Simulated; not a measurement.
System: cubic perovskite RbZnF3. Method: rVV10 (plane waves, PAW).

Settings: plane-wave cutoff 520 eV, 8×8×8 k mesh, Fermi–Dirac smearing 0.01 eV, scalar-relativistic PAW data made under PBE.

Cell (relaxed at this level):

```
CELL_PARAMETERS angstrom
      4.15537     0.00000     0.00000
      0.00000     4.15537     0.00000
      0.00000     0.00000     4.15537
ATOMIC_POSITIONS crystal
  Rb 0.00000 0.00000 0.00000
  Zn 0.50000 0.50000 0.50000
  F  0.50000 0.00000 0.50000
  F  0.00000 0.50000 0.50000
  F  0.50000 0.50000 0.00000
```

Q: Predict the bulk modulus B0, band gap, smallest direct gap on the k points sampled and pressure derivative B′ of the bulk modulus.

A: 
bulk modulus B0: 77.3 GPa
band gap: 3.54 eV
smallest direct gap on the k points sampled: 4.85 eV
pressure derivative B′ of the bulk modulus: 4.8

Spin–orbit coupling is not included.

Computed values are for the static lattice.
